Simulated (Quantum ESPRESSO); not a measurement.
## A short convergence ladder for Cu (Fm-3m, 1 atom in the cell)

```xyz
1
Lattice="0.0000 1.8104 1.8104 1.8104 0.0000 1.8104 1.8104 1.8104 0.0000" Properties=species:S:1:pos:R:3 pbc="T T T"
Cu     0.0000     0.0000     0.0000
```

Base method: PBE, SSSP 1.1.2 efficiency (PBE) pseudopotentials (plane waves; Quantum ESPRESSO).

Base settings: ecutwfc = 50 Ry; ecutrho = 400 Ry; occupations = smearing; smearing = gauss; degauss = 0.0073499 Ry; potentials = {Cu: Cu_pbe_v1.2.uspp.F.UPF}; K_POINTS = automatic 16 16 16 0 0 0; conv_thr = 1e-10 Ry.

The count of work is k-points × plane waves × bands × iterations, taken for the intact cell before an atom is removed; it is no time. Core times come from one kind of shared machine, to one figure; runs under 30 s give none.

**The size of a vacancy's supercell**

On Cu (Fm-3m, 2 atoms in the cell), and larger cells.

Steps: 2 x 1 x 1 supercell, one Cu atom taken out, nothing relaxed; 2 x 2 x 1 supercell, one Cu atom taken out, nothing relaxed; and so on, with the mesh thinned in proportion.

Only quantities that move along the ladder and can be compared are tabulated.

```tsv
atoms	unrelaxed vacancy energy (eV)	count of work / last	core time / last (rough)
2	0.759	0.44	0.5
4	0.915	1.4	2
8	0.939	1.0	1
```

Smallest size that holds the unrelaxed vacancy energy within 0.1 eV of the last step, with all finer ones: 4; the step before is off by 0.18 eV. The last step is itself a small cell, with vacancies only two neighbour distances apart, so this doesn't show convergence to a lone vacancy.

On the base run: the starting cell has typed, rounded lattice constants, without a prior relaxation at this level. Its lattice was rescaled by up to half a per cent. Spin polarisation is off.
